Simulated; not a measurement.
A computed series for WSe2: response to strain

Base system: WSe₂ in the 2H-MoS2 type structure (space group P6_3/mmc, No. 194; a = 3.279 Å, c = 12.786 Å; layered, stacked along the Cartesian z axis). Axes: x lies along a and z along c of the hexagonal cell.

Strains are applied to the cell and any free atomic positions relax; under biaxial strain the out-of-plane vector relaxes too; under stress the whole cell relaxes.

Levels (PAW): PBE-D3(BJ) (420 eV, spin-orbit coupling left out); r2SCAN+rVV10 (500 eV, scalar-relativistic without spin-orbit coupling).

The base cell above is that of PBE-D3(BJ); each level relaxes its own structures.

| case | shift of the gap caused by the change, PBE-D3(BJ) | shift of the gap caused by the change, r2SCAN+rVV10 |
|---|---|---|
| biaxial strain −4.25 %, plane normal [001], relaxed out of plane | -0.11 eV | -0.03 eV |
| biaxial strain −1.83 %, plane normal [001], relaxed out of plane | +0.03 eV | … |
| biaxial strain −1.55 %, plane normal [001], relaxed out of plane | +0.03 eV | +0.05 eV |
| biaxial strain −0.64 %, plane normal [001], relaxed out of plane | +0.01 eV | … |
| isotropic strain +1.22 % | +0.06 eV | +0.04 eV |
| isotropic strain +1.90 % | +0.10 eV | … |
| uniaxial strain ε_zz = −1.06 % | -0.05 eV | … |
| uniaxial stress, 0.5 GPa tension along z | +0.04 eV | +0.06 eV |

Complete the table.


- biaxial strain −1.83 %, plane normal [001], relaxed out of plane, shift of the gap caused by the change, r2SCAN+rVV10: +0.07 eV
- biaxial strain −0.64 %, plane normal [001], relaxed out of plane, shift of the gap caused by the change, r2SCAN+rVV10: +0.02 eV
- isotropic strain +1.90 %, shift of the gap caused by the change, r2SCAN+rVV10: -0.05 eV
- uniaxial strain ε_zz = −1.06 %, shift of the gap caused by the change, r2SCAN+rVV10: -0.05 eV

The two levels differ by at most about 0.15 eV. They disagree on the order of several pairs, among them isotropic strain +1.90 % and biaxial strain −1.83 %, plane normal [001], relaxed out of plane.

Spin-orbit coupling, missing from the scalar runs, can matter with W. Beyond what the load breaks, stability against distortions was not tested.
